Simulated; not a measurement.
The reference is TiAl (space group P4/mmm, No. 123; a = 2.8129 Å, c = 4.0584 Å). Axes: x, y, z lie along a, b, c of the conventional cell.

The values are results of an electronic-structure code, r2SCAN, PAW, cutoff 500 eV, scalar-relativistic without spin-orbit coupling, not measurements.

Before the change:

The pressure comes out as 0.0 GPa and the shortest interatomic distance is 2.813 Å.

One thing is altered: uniaxial strain ε_zz = −0.54 %, all other strain components held at zero; the atoms relax in the strained cell.

Question: What does the calculation give for the energy relative to the base, pressure and shortest interatomic distance after the change?

Answer: The energy hardly moves; the pressure (mean of the normal stresses, compression positive) goes from zero to 0.7 GPa; the shortest interatomic distance is still 2.813 Å.

Without a gap, meshes like the base's 16×16×12 leave anisotropic stresses uncertain by several tenths of a GPa, and small strain energies with them. Whether these cells are dynamically stable was not tested. The final runs are not spin-polarised.
